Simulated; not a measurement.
Cost and result by functional for the adsorption energy of OH on monolayer 1H MoS2, one in a 3x3 cell, started at the site 'top S', in the program (plane waves, PAW). Single points on the PBE structure, on one kind of machine; costs are rough ratios of the slab run's core time (references not counted) to the cheapest single point. r2SCAN's cost holds its higher cutoff (500 against 420 eV). Differences are taken against r2SCAN for comparison alone: no measured value is at hand, so the table doesn't rank accuracy. The points keep PBE's geometry, so the relaxation of a polaron and the settling of charge on one site are left out.

Host crystal: monolayer 1H MoS2, with a band gap (PBE, scalar-relativistic without spin-orbit coupling).

Slab: 29 atoms; k 2x2x1, smearing 0.01 eV, dipole-corrected; 1 atoms held, the rest relaxed; no symmetry held; spin-polarised, ending with about 1.0 μB a cell; orders that need a larger cell were not tried, no spin-orbit, no U, no dispersion correction. At the end it is bonded to S. In PBE it is, or lies within 0.03 eV of, the lowest of the starts that converged. These notes are the PBE run's. RPBE: The program's check for a lower electronic state was not made. r2SCAN: The program's check for a lower electronic state was not made. Adsorption energies are against H2O(g) − ½ H2(g). A negative adsorption energy means that the adsorbate is more stable on the surface than in its reference.

```
functional                     relative cost  adsorption energy (eV)  less r2SCAN (eV)
-----------------------------  -------------  ----------------------  ----------------
RPBE                                       1                    2.59              0.06
r2SCAN                                     2                    2.53              0.00
PBE (the relaxed run's value)              –                    2.48             -0.05
```

The values span 0.11 eV, while the single points' costs differ by a factor of roughly 2. Differences are of unrounded values.

The program is a quantum-chemistry and plane-wave code.
